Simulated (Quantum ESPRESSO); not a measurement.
A user runs Quantum ESPRESSO on ZnS (P6_3mc, 20 atoms in the cell) and asks whether the run is sound. The aim is a self-consistent single point with DFT, PBE, plane waves, PSlibrary PAW (PBE) pseudopotentials.

Cell that was meant: a = 3.8644 Å, b = 3.8644 Å, c = 31.6095 Å, α = 90.00°, β = 90.00°, γ = 120.00°.

Part of the input:

```fortran
 conv_thr = 1e-10
/
ATOMIC_SPECIES
Zn    65.3800  S.pbe-n-kjpaw_psl.1.0.0.UPF
S     32.0600  Zn.pbe-dn-kjpaw_psl.1.0.0.UPF
CELL_PARAMETERS {angstrom}
   3.864430259     0.000000000     0.000000000
  -1.932215130     3.346694776     0.000000000
   0.000000000     0.000000000    31.609536000
ATOMIC_POSITIONS {angstrom}
Zn  1.932215130    1.115564925    6.321907200
Zn  0.000000000    2.231129850   22.126675200
Zn  0.000000000    0.000000000   25.287628800
Zn  0.000000000    0.000000000    9.482860800
Zn  1.932215130    1.115564925   28.448582400
Zn  0.000000000    2.231129850   12.643814400
Zn  0.000000000    2.231129850    3.164114554
Zn  1.932215130    1.115564925   18.968882554
Zn  0.000000000    0.000000000    0.003160954
Zn  0.000000000    0.000000000   15.807928954
S   1.932215130    1.115564925    8.689461446
S   0.000000000    2.231129850   24.494229446
S   0.000000000    0.000000000    2.370715200
S   0.000000000    0.000000000   18.175483200
S   1.932215130    1.115564925   21.336436800
S   0.000000000    2.231129850    5.531668800
S   0.000000000    0.000000000   27.655183046
S   0.000000000    0.000000000   11.850415046
S   0.000000000    2.231129850   15.017690554
S   1.932215130    1.115564925   30.822458554
K_POINTS {automatic}
4 4 1  1 1 1
```

Log, with long lists cut:

```
     file S.pbe-n-kjpaw_psl.1.0.0.UPF: wavefunction(s)  3S 3P renormalized
   [... lines left out ...]
        k(    4) = (   0.1250000  -0.0721688  -0.0611276), wk =   0.2500000
        k(    5) = (   0.3750000   0.6495191  -0.0611276), wk =   0.2500000
        k(    6) = (   0.3750000  -0.2165064  -0.0611276), wk =   0.2500000

     Dense  grid:   241835 G-vectors     FFT dimensions: (  45,  45, 360)

     Smooth grid:   132041 G-vectors     FFT dimensions: (  36,  36, 270)

     Initial potential from superposition of free atoms

     starting charge     179.9640, renormalised to     180.0000
     Self-consistent Calculation

     iteration #  1     ecut=    50.00 Ry     beta= 0.70

     Threshold (ethr) on eigenvalues was too large:
     Diagonalizing with lowered threshold

     total energy              =   -3101.16092148 Ry
     estimated scf accuracy    <       0.57257396 Ry

     iteration #  2     ecut=    50.00 Ry     beta= 0.70

     total energy              =   -3101.30186995 Ry
     estimated scf accuracy    <       0.13060326 Ry

     iteration #  3     ecut=    50.00 Ry     beta= 0.70

     total energy              =   -3101.32533674 Ry
     estimated scf accuracy    <       0.00954634 Ry

   [... 10 blocks of this kind left out ...]

     iteration # 14     ecut=    50.00 Ry     beta= 0.70

     total energy              =   -3101.32911588 Ry
     estimated scf accuracy    <          1.1E-10 Ry

     iteration # 15     ecut=    50.00 Ry     beta= 0.70
     End of self-consistent calculation

     the Fermi energy is     7.0155 ev

!    total energy              =   -3101.32911588 Ry
     estimated scf accuracy    <          1.7E-11 Ry
     smearing contrib. (-TS)   =      -0.00000000 Ry
     internal energy E=F+TS    =   -3101.32911588 Ry

     convergence has been achieved in  15 iterations

     Forces acting on atoms (cartesian axes, Ry/au):

     atom    1 type  1   force =    -0.00000000   -0.00000000   -0.00012793
     atom    2 type  1   force =     0.00000000    0.00000000   -0.00012793
     atom    3 type  1   force =     0.00000000   -0.00000000   -0.00051442
     atom    4 type  1   force =     0.00000000    0.00000000   -0.00051442
   [... lines left out ...]

     Total force =     0.002494     Total SCF correction =     0.000021

          total   stress  (Ry/bohr**3)                   (kbar)     P=      -17.90
  -0.00012276  -0.00000000   0.00000000          -18.06       -0.00        0.00
  -0.00000000  -0.00012276   0.00000000           -0.00      -18.06        0.00
   0.00000000  -0.00000000  -0.00011957            0.00       -0.00      -17.59

   JOB DONE.
```

Question: Is anything amiss in this input, and did it matter?

Answer: The run is not sound. The fault is potential files assigned to the wrong elements. Each file describes one element; swapped files give the atoms the wrong cores and charges. To fix it, match the files to the elements. The run converged in 15 iterations, and against the sound input the pressure stays at -1.79 GPa, the largest force stays at 0.020 eV/Å and the gap on the mesh hardly changes (3.010 to 3.009 eV). That is special to this crystal: Zn and S are equal in number and sit on two alike tetrahedral sublattices, so the swap only exchanges the sublattices and gives nearly the same ZnS. The forces listed for each atom still belong to the other element, and in a compound without such sites the swap would give a different material.

On the sound input: the starting cell comes from a database of computed structures (which also holds hypothetical and non-ambient phases and stackings), without a prior relaxation at this level. Its lattice was rescaled by a random factor within 2.5 % of one. The shifted mesh does not hold Γ, so a gap read on it misses any band edge there.
